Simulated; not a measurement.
The complex Ti vacancy + Al on the Ti site in hcp Ti (the Ti site; Ti 2.94 Å away) and its isolated parts, neutral cells.

Computed with PBE, PAW (plane waves to 420 eV). Details: 48-site cell; 4×4×4 shifted k-points; no Hubbard U; energies good to tenths of an eV; the relaxation kept the symmetry of the starting site; flagged in the runs: for some of the defects a host that isn't quite at rest in this cell.

```
defect             charge  E_f, elements as references (eV)
-----------------  ------  --------------------------------
Ti vacancy              0                              2.10
Al on the Ti site       0                             -0.90
```

### Question
Is the complex bound, and by how much?

### Answer
The complex has E_f = 1.31 eV: 2.10 + -0.90 − (1.31) = -0.11 eV, within the error of this cell, so no clear binding.
